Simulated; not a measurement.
Step 1 of the relaxation of Na interstitial in alpha quartz, charge +1: positions (Å) and forces (eV/Å). Calculation: PBE, PAW (plane waves to 420 eV). 2×2×2 Γ-centred k-points, no spin polarisation. The relaxation began from host sites, with small random moves. Other starts of this defect can end lower.

```
73
Lattice="10.0423 0.0000 0.0000 -5.0211 8.6968 0.0000 0.0000 0.0000 11.0190" Properties=species:S:1:pos:R:3:forces:R:3 pbc="T T T"
Si    -1.1923     2.0759     1.8437    0.1165    0.6599   -0.5151
Si     2.4091    -0.0544     3.6535   -2.7655    0.4804   -0.5427
Si     1.3130     2.2848     0.0012   -0.6732   -0.3623   -0.6130
O     -1.0699     3.2441     2.9621   -0.1457   -0.1799    0.0126
O      0.2436     1.8024     1.1400    0.3149   -0.0145   -0.0836
O      1.3920     1.1444     4.3626    2.1519   -2.9343   -2.4118
O      0.7854     3.6158     4.7993    0.5768    0.0105    0.2278
O      3.3592     0.6466     2.5070   -0.2040    0.5251    1.1792
O      2.7512     2.5542     0.7023   -0.2491    0.1641    0.0197
Si    -1.1944     2.0738     7.3547   -0.2560   -0.1849   -0.4225
Si     2.3979     0.0063     9.1783   -0.7527   -0.5258    0.8686
Si     1.2857     2.2297     5.4837   -0.7224    2.2161    2.2167
O     -1.0798     3.2351     8.4768    0.2474    0.3181    0.1899
O      0.2496     1.7969     6.6385   -0.4945   -0.2324    0.3523
O      1.4352     1.1041     9.8852   -0.0099    0.4896    0.4355
O      0.8319     3.6638    10.3083    0.0614   -0.0756    0.0258
O      3.2857     0.7187     8.0480    0.6626   -0.4707   -0.3445
O      2.7145     2.5416     6.2605    1.1028   -0.5424   -0.5653
Si    -3.7056     6.4250     1.8286   -0.1412   -0.6807   -0.5948
Si    -0.1088     4.3470     3.6709   -0.7010    0.4939    0.0434
Si    -1.2048     6.6208    -0.0003    0.7501    0.2077   -0.2971
O     -3.5849     7.5851     2.9592   -0.0761   -0.0110    0.1485
O     -2.2654     6.1477     1.1230   -0.4500   -0.0025    0.4392
O     -1.0692     5.4680     4.3749   -0.0621    0.9020    0.6669
O     -1.7273     8.0178     4.8419    0.2088    1.0697   -0.2270
O      0.8241     5.0349     2.5354    0.1131   -0.2862    0.0746
O      0.2465     6.9013     0.7100   -0.3712   -0.0820   -0.1039
Si    -3.6987     6.4186     7.3437   -0.2965    0.1061    0.6933
Si    -0.1185     4.3558     9.1775   -0.0869   -0.5007    0.0307
Si    -1.1884     6.6632     5.5545   -1.0673   -2.7727   -1.7705
O     -3.5740     7.5893     8.4798   -0.0348   -0.3113   -0.4079
O     -2.2677     6.1452     6.6335   -0.1154    0.0631    0.1792
O     -1.0655     5.4558     9.8821   -0.2054    0.3686    0.1950
O     -1.6885     8.0118    10.3164    0.1332   -0.0911   -0.0128
O      0.8297     5.0392     8.0426   -0.0370    0.0518   -0.1846
O      0.2174     6.9245     6.1696    2.7449    0.1706    1.9258
Si     3.7754     2.1056     1.8459    1.0819   -2.7074   -4.0171
Si     7.4688     0.0165     3.6543   -1.9890   -1.5469    0.5490
Si     6.3294     2.2703    -0.0041   -0.1024   -0.2263    0.7826
O      3.9400     3.2254     2.9096   -0.2175    1.1820    2.3159
O      5.2332     1.7554     1.1523    0.1388    0.7079   -0.2506
O      6.4423     1.0995     4.4343   -0.1269   -1.1374   -1.4019
O      5.8495     3.6412     4.7463   -1.0863   -0.0444   -0.1275
O      8.3543     0.6976     2.5396    0.4610    0.3318   -0.4049
O      7.7810     2.5446     0.7115   -0.5591   -0.1567   -0.1604
Si     3.8565     2.0512     7.3921   -1.6481    1.0932    0.2055
Si     7.4119     0.0076     9.1866    0.2116   -0.2297   -0.0005
Si     6.2844     2.2896     5.4806    4.7107    0.5148    3.2014
O      3.9529     3.2349     8.4688    0.1252    0.2276    0.2888
O      5.2898     1.7856     6.6921   -0.1608    0.0657   -1.2430
O      6.4535     1.1108     9.8826   -0.2184    0.1943    0.1344
O      5.8564     3.6540    10.3091   -0.1555   -0.0708    0.1032
O      8.3517     0.6888     8.0543    0.1642    0.2185   -0.2223
O      7.7735     2.5474     6.2061   -1.1243   -0.1260   -0.5075
Si     1.3140     6.4138     1.8420   -0.1421   -0.3034   -0.7817
Si     4.8504     4.3311     3.6516    1.7415    2.4837   -0.8899
Si     3.8188     6.6175     0.0013   -0.2383    0.3229   -0.2909
O      1.4741     7.5365     2.9717    0.5803    1.8318    1.1930
O      2.7483     6.1434     1.1314    0.2601   -0.1066   -0.1345
O      3.9181     5.4505     4.3285   -0.2086    0.3542    0.8626
O      3.3303     8.0063     4.8013    0.4426   -0.2410    0.3229
O      5.8473     5.0465     2.5470   -0.5675   -0.5238    0.4651
O      5.2588     6.8873     0.7035    0.1350    0.0528    0.1363
Si     1.3184     6.4139     7.3496   -0.3915    0.7216   -0.3630
Si     4.8978     4.3475     9.1893    0.4238    0.1465   -0.0443
Si     3.8306     6.6191     5.5137   -0.1932    0.1013   -0.4937
O      1.4430     7.5928     8.4734   -0.2608   -0.3619   -0.3812
O      2.7607     6.1560     6.6412   -0.1630   -0.1082   -0.0964
O      3.9492     5.4528     9.8825   -0.2003    0.2023    0.2085
O      3.3376     8.0147    10.3120    0.1407   -0.4168    0.2781
O      5.8511     5.0402     8.0603   -0.0125    0.0570   -0.2182
O      5.2693     6.8996     6.2099   -0.0337   -0.1855   -0.2173
Na     4.0976     1.6002     4.5379   -0.0845   -0.3534    0.3723
```

The cell's energy here lies 2.32 eV above the relaxed end, reached after 15 steps.
